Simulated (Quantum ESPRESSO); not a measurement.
Quantum ESPRESSO run on ZnS (P6_3mc, 12 atoms in the cell): self-consistent single point.

Level of theory: PW91, PSlibrary PAW (PBE) pseudopotentials (plane waves; Quantum ESPRESSO).

```yaml
crystal:
  lattice:
    - [3.72913, 0.00000, 0.00000]
    - [-1.86457, 3.22953, 0.00000]
    - [0.00000, 0.00000, 18.29209]
  atoms:
    - { symbol: Zn, position: [0.33333, 0.66667, 0.83326] }
    - { symbol: Zn, position: [0.66667, 0.33333, 0.33326] }
    - { symbol: Zn, position: [0.66667, 0.33333, 0.66686] }
    - { symbol: Zn, position: [0.33333, 0.66667, 0.16686] }
    - { symbol: Zn, position: [0.00000, 0.00000, 0.49994] }
    - { symbol: Zn, position: [0.00000, 0.00000, 0.99994] }
    - { symbol: S, position: [0.33333, 0.66667, 0.95812] }
    - { symbol: S, position: [0.66667, 0.33333, 0.45812] }
    - { symbol: S, position: [0.66667, 0.33333, 0.79171] }
    - { symbol: S, position: [0.33333, 0.66667, 0.29171] }
    - { symbol: S, position: [0.00000, 0.00000, 0.62511] }
    - { symbol: S, position: [0.00000, 0.00000, 0.12511] }
```

Reference input (self-consistent single point, DFT, PBE, plane waves, PSlibrary PAW (PBE) pseudopotentials): ecutwfc = 50 Ry; ecutrho = 300 Ry; occupations = smearing; smearing = gauss; degauss = 0.0036749 Ry; potentials = {Zn: Zn.pbe-dn-kjpaw_psl.1.0.0.UPF, S: S.pbe-n-kjpaw_psl.1.0.0.UPF}; K_POINTS = automatic 4 4 1 0 0 0; conv_thr = 1e-10 Ry; mixing_beta = 0.5. This run's input differs from it in these lines:

```diff
@@ -18,2 +18,3 @@
   degauss = 0.0036749
+  input_dft = 'pw91'
 /
```

Log, with long lists cut:

```
     Self-consistent Calculation

     iteration #  1     ecut=    50.00 Ry     beta= 0.50

---- Real-time Memory Report at c_bands before calling an iterative solver
           474 MiB given to the printing process from OS
           149 MiB allocation reported by mallinfo(arena+hblkhd)
------------------

     Threshold (ethr) on eigenvalues was too large:
     Diagonalizing with lowered threshold

---- Real-time Memory Report at c_bands before calling an iterative solver
           549 MiB given to the printing process from OS
           182 MiB allocation reported by mallinfo(arena+hblkhd)
------------------

   [... lines left out ...]

---- Real-time Memory Report at c_bands before calling an iterative solver
           585 MiB given to the printing process from OS
           217 MiB allocation reported by mallinfo(arena+hblkhd)
------------------

     total energy              =   -1867.85114481 Ry
     estimated scf accuracy    <          1.9E-10 Ry

     iteration # 13     ecut=    50.00 Ry     beta= 0.50

---- Real-time Memory Report at c_bands before calling an iterative solver
           585 MiB given to the printing process from OS
           217 MiB allocation reported by mallinfo(arena+hblkhd)
------------------
     End of self-consistent calculation

     the Fermi energy is     8.5532 ev

!    total energy              =   -1867.85114481 Ry
     estimated scf accuracy    <          5.0E-12 Ry
     smearing contrib. (-TS)   =      -0.00000000 Ry
     internal energy E=F+TS    =   -1867.85114481 Ry

      -> PAW hartree energy AE =     822.66634753 Ry
      -> PAW hartree energy PS =    -818.52266254 Ry
      -> PAW xc energy AE      =   -1169.91296688 Ry
      -> PAW xc energy PS      =     310.51820580 Ry
      -> total E_H with PAW    =     362.67413356 Ry
      -> total E_XC with PAW   =   -1175.28986343 Ry

     convergence has been achieved in  13 iterations

     Forces acting on atoms (cartesian axes, Ry/au):

     atom    1 type  1   force =     0.00000000    0.00000000    0.00069733
   [... lines left out ...]

     Total force =     0.003111     Total SCF correction =     0.000001

          total   stress  (Ry/bohr**3)                   (kbar)     P=       70.93
   0.00049214  -0.00000000   0.00000000           72.40       -0.00        0.00
  -0.00000000   0.00049214   0.00000000           -0.00       72.40        0.00
   0.00000000   0.00000000   0.00046222            0.00        0.00       67.99

   JOB DONE.
```

The run converged in 13 iterations. Against the reference run the pressure goes from 7.32 to 7.09 GPa, the largest force hardly changes (0.031 to 0.030 eV/Å) and the gap on the mesh goes from 2.435 to 2.406 eV.

The starting cell comes from a database of computed structures (which also holds hypothetical and non-ambient phases and stackings), without a prior relaxation at this level. Its lattice was rescaled by a random factor within 2.5 % of one. With a pressure of about 7 GPa the cell is away from its equilibrium volume at this level.

Cost on one core of a shared machine: roughly 90 s.
